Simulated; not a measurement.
This concerns the energy of configuration A over configuration B. The value is E(A) − E(B).

Cell A: a stack of composition HfGe2As4 on the in-plane vectors of As (R-3m) (0001), but not a cut of that crystal, 7 atoms, hexagonal cell of 3.78 Å (12.4 Å²), symmetry P-6m2, 10.2 Å thick under 16 Å of vacuum, so it may be strained; planes from bottom to top: As | Ge | As | Hf | As | Ge | As; foreign atoms: Hf bound to 6 As at 2.68 Å; two times Ge bound to 4 As at 2.42–2.46 Å; a model cell; spin state with PBE: run without spin, k-point mesh 9×9×1.
```yaml
crystal:
  lattice:
    - [3.78426, 0.00000, 0.00000]
    - [-1.89213, 3.27727, 0.00000]
    - [0.00000, 0.00000, 25.77217]
  atoms:
    - { symbol: Hf, position: [0.33333, 0.66667, 0.50000] }
    - { symbol: As, position: [0.66667, 0.33333, 0.55991] }
    - { symbol: Ge, position: [0.66667, 0.33333, 0.65381] }
    - { symbol: As, position: [0.33333, 0.66667, 0.69793] }
    - { symbol: As, position: [0.66667, 0.33333, 0.44009] }
    - { symbol: Ge, position: [0.66667, 0.33333, 0.34619] }
    - { symbol: As, position: [0.33333, 0.66667, 0.30207] }
```

Cell B: a stack of composition HfGe2As4 on the in-plane vectors of As (R-3m) (0001), but not a cut of that crystal, 7 atoms, hexagonal cell of 3.78 Å (12.4 Å²), symmetry P-6m2, 10.2 Å thick under 16 Å of vacuum, so it may be strained; planes from bottom to top: As | Ge | As | Hf | As | Ge | As; foreign atoms: Hf bound to 6 As at 2.67 Å; two times Ge bound to 4 As at 2.41–2.46 Å; a model cell; spin state with PBE: run without spin, k-point mesh 9×9×1.
```yaml
crystal:
  lattice:
    - [3.78426, 0.00000, 0.00000]
    - [-1.89213, 3.27727, 0.00000]
    - [0.00000, 0.00000, 25.77217]
  atoms:
    - { symbol: Hf, position: [0.33333, 0.66667, 0.50000] }
    - { symbol: As, position: [0.66667, 0.33333, 0.55975] }
    - { symbol: Ge, position: [0.66667, 0.33333, 0.65318] }
    - { symbol: As, position: [0.00000, 0.00000, 0.69698] }
    - { symbol: As, position: [0.66667, 0.33333, 0.44025] }
    - { symbol: Ge, position: [0.66667, 0.33333, 0.34682] }
    - { symbol: As, position: [0.00000, 0.00000, 0.30302] }
```

All numbers come from an electronic-structure code, plane waves with PAW, its PAW set soft_1, cutoff 420 eV, 500 eV for r2SCAN. The structures are at rest with PBE+D3(BJ), within the held lattices; other levels are single points on them. HSE06 runs on coarser k-point meshes, mended by the PBE difference between the two meshes. Neutral cells; Fermi-Dirac smearing of at most 0.05 eV in the solids, energies taken to zero width. The lattices are those relaxed with PBE+D3(BJ) or held as stated, so at other levels the solids can be strained, which adds to the spread. A dispersion term (D3(BJ), or D4 for r2SCAN) was computed beside these levels and is taken off wherever the name lacks it. Static lattices, no vibrational contributions. The structures are the rest points that the relaxations reached, not proven lowest. Spin-orbit coupling is left out. Values are for these cell sizes. The state moves with the level: A is free of partly filled levels with HSE06 but metallic or partly filled with PBE; B is free of partly filled levels with HSE06 but metallic or partly filled with PBE. Cell A has symmetry P-6m2 and got no random move, so less symmetric positions, which may lie lower, weren't tried. Cell B has symmetry P-6m2 and got no random move, so less symmetric positions, which may lie lower, weren't tried.

**Question.** What value does r2SCAN give?

**Answer.** 0.04 eV for A less B, too close to call.

**Question.** What do the other levels give, and how wide is the spread?

**Answer.** 
| Level | value (eV) | less r2SCAN |
|---|---|---|
| PBE | 0.02 | -0.02 |
| PBE+D3(BJ) | 0.03 | -0.01 |
| r2SCAN+D4 | 0.04 | 0.00 |
| HSE06 | 0.05 | 0.01 |

The levels span only 0.03 eV, too little to tell them apart.
